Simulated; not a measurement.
A calculation on Rh₂Ge (Pnma, No. 62, 12 atoms in the cell; start mp-22585) returned equilibrium volume per atom 13.40 Å³/atom, formation enthalpy -0.485 eV/atom.

Which level of theory produced these numbers?
(A) r²SCAN-D4
(B) LDA
(C) PBE-D4
(D) r²SCAN+rVV10

B, LDA

The others give: PBE-D4 13.77 Å³/atom, -0.494 eV/atom; r²SCAN-D4 13.77 Å³/atom, -0.482 eV/atom; r²SCAN+rVV10 13.76 Å³/atom, -0.483 eV/atom.

Unless a cell is named, each level is at its own relaxed cell (LDA 13.40, PBE-D4 13.77, r²SCAN-D4 13.77, r²SCAN+rVV10 13.76 Å³/atom).

The crystal itself was run without spin with PBE-D4, r²SCAN-D4, r²SCAN+rVV10, LDA; a magnetic state was not tried in these runs.

Caveats: the relaxation could not lower the start's symmetry, so the cell can be a saddle point above a distorted one (PBE-D4, r²SCAN-D4, r²SCAN+rVV10, LDA). The program's density-functional and Hartree–Fock values are scalar-relativistic unless marked +SOC, with PAW data made under PBE.

A start named mp-… is a Materials Project structure, which need not be a measured phase.
